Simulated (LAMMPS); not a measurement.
Liquid Cu at 2170 K and zero pressure, started from the melt, with several potentials, in cells of different sizes: 256 atoms for the bond-order and both SNAP potentials, 864 for MEAM AlSiMgCuFe.meam, and 2048 or 4000 for the others. Small periodic cells slow diffusion in a liquid, so part of the difference in the diffusion coefficients between the 256-atom rows and the rest comes from cell size.

Models:
- EAM-type AlCu.adp: classical MD, pair style adp, file AlCu.adp (LAMMPS); Apostol and Mishin, Phys Rev B 83, 054116 (2011)
- EAM-type AlCu.eam.alloy: classical MD, pair style eam/alloy, file AlCu.eam.alloy (LAMMPS); Cai and Ye, Phys Rev B, 54, 8398-8410 (1996)
- EAM-type CuNi.eam.alloy: classical MD, pair style eam/alloy, file CuNi.eam.alloy (LAMMPS); Onat and Durukanoglu, J Phys Cond Matt, 26, 035404 (2014)
- EAM-type CuZr_mm.eam.fs: classical MD, pair style eam/fs, file CuZr_mm.eam.fs (LAMMPS)
- EAM-type Cu_mishin1.eam.alloy: classical MD, pair style eam/alloy, file Cu_mishin1.eam.alloy (LAMMPS); Mishin, Phys Rev B, 63, 224106 (2001)
- EAM-type Cu_zhou.eam.alloy: classical MD, pair style eam/alloy, file Cu_zhou.eam.alloy (LAMMPS); Zhou et al, Acta Mater, 49, 4005 (2001)
- EAM-type smf7: classical MD, pair style eam, the elements' _smf7.eam files (smf7) (LAMMPS); Foiles, Phys Rev B 32, 7685 (1985)
- EAM-type universal-3 set of Foiles, Baskes and Daw: classical MD, pair style eam, the elements' _u3.eam files (universal-3 set of Foiles, Baskes and Daw) (LAMMPS); Foiles et al, Phys Rev B, 33, 7983 (1986)
- MEAM AlSiMgCuFe.meam: classical MD, pair style meam, file AlSiMgCuFe.meam (LAMMPS); Jelinek, Groh, Horstemeyer, Houze, Kim, Wagner, Moitra and Baskes, Phys Rev B, 85, 245102 (2012)
- MEAM library.meam-Cu: classical MD, pair style meam, file library.meam (library.meam-Cu) (LAMMPS); Baskes, Phys Rev B, 46, 2727-2742 (1992)
- SNAP Cu_Zuo_JPCA2020.quadratic.snap: MD with a machine-learned potential, pair style snap, file Cu_Zuo_JPCA2020.quadratic.snap (LAMMPS); Y. Zuo, C. Chen, X, Li, Z. Deng, Y. Chen, J. Behler, G. Csányi, A. V. Shapeev, A. P. Thompson, M. A. Wood, S. P. Ong, "Performance and Cost Assessment of Machine Learning Interatomic Potentials" J. Phys. Chem. A 124, 4, 731-745 (2020)
- SNAP Cu_Zuo_JPCA2020.snap: MD with a machine-learned potential, pair style snap, file Cu_Zuo_JPCA2020.snap (LAMMPS); Y. Zuo, C. Chen, X, Li, Z. Deng, Y. Chen, J. Behler, G. Csányi, A. V. Shapeev, A. P. Thompson, M. A. Wood, S. P. Ong, "Performance and Cost Assessment of Machine Learning Interatomic Potentials" J. Phys. Chem. A 124, 4, 731-745 (2020)
- bond-order AlCu.bop.table: classical MD, pair style bop, file AlCu.bop.table (LAMMPS); Zhou, Ward, and Foster, Phys. Chem. Chem. Phys., under consideration

```csv
potential,state,volume,first peak of g(r),coordination number,self-diffusion coefficient of Cu (not corrected for cell size),viscosity,mean frequency of the atomic motion,rough cost (ms per atom and simulated ps)
bond-order AlCu.bop.table,liquid,12.802 ± 0.006 Å³/atom,"2.45 Å, height 2.3",12.2 (counted to 3.34 Å),(8.5 ± 0.3) × 10^-5 cm²/s,-,4.3 THz,30 to 100
EAM-type AlCu.adp,liquid,14.491 ± 0.004 Å³/atom,"2.48 Å, height 2.4",12.8 (counted to 3.58 Å),(10.0 ± 0.2) × 10^-5 cm²/s,1.8 ± 0.2 mPa s,4.2 THz,3 to 10
EAM-type AlCu.eam.alloy,liquid,15.397 ± 0.005 Å³/atom,"2.47 Å, height 2.2",12.4 (counted to 3.62 Å),(1.36 ± 0.02) × 10^-4 cm²/s,-,3.6 THz,1 to 3
EAM-type CuNi.eam.alloy,liquid,14.277 ± 0.001 Å³/atom,"2.47 Å, height 2.3",12.7 (counted to 3.54 Å),(1.021 ± 0.005) × 10^-4 cm²/s,-,4.1 THz,1 to 3
EAM-type CuZr_mm.eam.fs,liquid,14.170 ± 0.006 Å³/atom,"2.49 Å, height 2.1",12.3 (counted to 3.50 Å),(1.15 ± 0.01) × 10^-4 cm²/s,-,3.5 THz,3 to 10
EAM-type Cu_mishin1.eam.alloy,liquid,14.485 ± 0.002 Å³/atom,"2.47 Å, height 2.3",12.5 (counted to 3.54 Å),(1.06 ± 0.01) × 10^-4 cm²/s,-,4.2 THz,0.3 to 1
EAM-type Cu_zhou.eam.alloy,liquid,14.503 ± 0.003 Å³/atom,"2.46 Å, height 2.1",12.2 (counted to 3.50 Å),(1.39 ± 0.02) × 10^-4 cm²/s,-,3.6 THz,3 to 10
EAM-type smf7,liquid,14.755 ± 0.003 Å³/atom,"2.46 Å, height 2.3",12.6 (counted to 3.58 Å),(1.14 ± 0.02) × 10^-4 cm²/s,1.44 ± 0.10 mPa s,3.9 THz,0.3 to 1
"EAM-type universal-3 set of Foiles, Baskes and Daw",liquid,14.534 ± 0.001 Å³/atom,"2.47 Å, height 2.2",12.5 (counted to 3.54 Å),(1.13 ± 0.02) × 10^-4 cm²/s,1.6 ± 0.2 mPa s,3.9 THz,1 to 3
MEAM AlSiMgCuFe.meam,liquid,14.896 ± 0.009 Å³/atom,"2.44 Å, height 2.2",11.1 (counted to 3.42 Å),(1.32 ± 0.03) × 10^-4 cm²/s,1.14 ± 0.06 mPa s,3.9 THz,10 to 30
MEAM library.meam-Cu,liquid,15.30 ± 0.01 Å³/atom,"2.48 Å, height 2.4",11.1 (counted to 3.46 Å),(1.02 ± 0.01) × 10^-4 cm²/s,2.1 ± 0.1 mPa s,4.7 THz,1 to 3
SNAP Cu_Zuo_JPCA2020.quadratic.snap,liquid,15.52 ± 0.03 Å³/atom,"2.47 Å, height 2.3",11.9 (counted to 3.58 Å),(1.36 ± 0.04) × 10^-4 cm²/s,-,-,30 to 100
SNAP Cu_Zuo_JPCA2020.snap,liquid,14.44 ± 0.01 Å³/atom,"2.40 Å, height 2.3",13.3 (counted to 3.66 Å),(8.6 ± 0.5) × 10^-5 cm²/s,-,4.3 THz,100 to 300
```

Costs are rough: whole-run CPU time with set-up and analysis, from shared machines, in bands a factor of about three wide.

Caution (rows bond-order AlCu.bop.table; SNAP Cu_Zuo_JPCA2020.quadratic.snap; SNAP Cu_Zuo_JPCA2020.snap): a run this short can hold a crystal over, or a liquid under, the potential's own melting point, which these runs don't give.

Caution (row MEAM library.meam-Cu): enthalpy drifts during the constant-pressure average: a transition or slow ageing; fluctuation values are void.

Caution: the potential MEAM library.meam-Cu is a first-neighbour MEAM set with a 4 Å cutoff, used here without a parameter file and away from the static properties it was fitted to.

States go by the mean squared displacement: a species diffuses where it passes 1.5 Å², still rises and gives D over 1e-6 cm²/s; a crystal has left its structure where atoms lie 0.35 Å off their sites on average or a cubic box changes its shape by 3 %, or the axial ratios of another lie 8 % off the starting cell's, which the potential's own relaxation can also do.

Errors of D are the spread over four groups of atoms in one short run; a floor of about 5 %, a picked value, is safer.

Errors shown are sampling errors alone.
